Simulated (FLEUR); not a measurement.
# Several settings converged on Zn (P-3m1, 2 atoms in the cell)

```xyz
2
Lattice="1.3366 -2.3151 0.0000 1.3366 2.3151 0.0000 0.0000 0.0000 4.9748" Properties=species:S:1:pos:R:3 pbc="T T T"
Zn     1.3366     0.7717     1.2937
Zn     1.3366    -0.7717     3.7311
```

Base method: PBE, all-electron FLAPW (FLEUR), scalar-relativistic valence in FLEUR.

Base settings: Kmax = 4.3 1/bohr; GmaxXC = 15 1/bohr; xcFunctional = pbe; jspins = 1; l_soc = F; mode = hist; fermiSmearingEnergy = 0.00367493 Htr; mesh (inpgen div1-3) = 7 7 3; inpgen gamma flag = false; Gmax = 15 1/bohr.

**The k-point mesh at a smearing width of 0.02 eV**

In this ladder: fermiSmearingEnergy = 0.00073499 Htr. Moved along: kpt_gamma.

Only quantities that move along the ladder and can be compared are tabulated.

These are the values that this program gave, and no reference: the default basis lacks the next d shell.

```tsv
kpt_div	free energy less the last step's (meV/atom)	largest difference of a force vector from the last step's (eV/Å)
5 5 3	5.98	0.059
7 7 4	-30.49	0.014
11 11 5	8.91	0.007
15 15 7	-0.93	0.006
23 23 11	1.74	0.007
27 27 13	0.00	0.000
```

Coarsest kpt_div that holds the forces within 0.02 eV/Å of the last step, with all finer ones: 7 7 4; the step before is off by 0.059 eV/Å.

Coarsest kpt_div that holds the free energy within 5 meV/atom of the last step, with all finer ones: 15 15 7; the step before is off by 8.9 meV/atom.

**The width of Fermi-Dirac smearing**

In this ladder: kpt_div = 12 12 5; kpt_gamma = true.

Narrow widths need finer meshes than wide ones, so the last steps can hold mesh noise.

Only quantities that move along the ladder and can be compared are tabulated; pressure and forces are left out, as mesh noise rules them at narrow widths.

These are the values that this program gave, and no reference: the default basis lacks the next d shell.

```tsv
fermiSmearingEnergy	free energy less the last step's (meV/atom)	energy extrapolated to zero width less the last step's (meV/atom)
0.0367493 Htr	-469.73	28.26
0.0183747 Htr	-109.15	0.81
0.0110248 Htr	-36.63	-0.41
0.00367493 Htr	0.00	0.00
```

Widest fermiSmearingEnergy that holds the free energy within 5 meV/atom: not settled: the last two steps still differ by 37 meV/atom, over half the tolerance, so the ladder does not show it.

Widest fermiSmearingEnergy that holds the energy extrapolated to zero width within 2 meV/atom of the last step, with all finer ones: 0.0183747 Htr; the step before is off by 28 meV/atom.

The extrapolation to zero width removes most of the smearing's effect on the energy.

On the base run: the starting cell has typed, rounded lattice constants, without a prior relaxation at this level. Its lattice was rescaled by up to half a per cent. One atom was moved a little off its site on purpose. Values depend on the basis (sphere radii, cutoffs, local orbitals), which need not be converged.

Left out of this page: 1 run of the series failed or unconverged; 1 run of the series with a known weakness of the program.
